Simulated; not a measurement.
The complex W vacancy + In on the W site in bcc W (the W site; W 2.76 Å away) and its isolated parts, neutral cells.

These are PBE, PAW (plane waves to 420 eV) values and carry that method's errors. Cell and caveats: 54-site cell; 4×4×4 shifted k-points; no spin–orbit coupling; not converged in cell size; the relaxation kept the symmetry of the starting site.

| defect | charge | E_f, elements as references (eV) |
|---|---|---|
| W vacancy | 0 | 3.11 |
| In on the W site | 0 | 1.84 |

Q: Is the complex bound, and by how much?

A: The complex has E_f = 4.31 eV: 3.11 + 1.84 − (4.31) = 0.64 eV, bound.
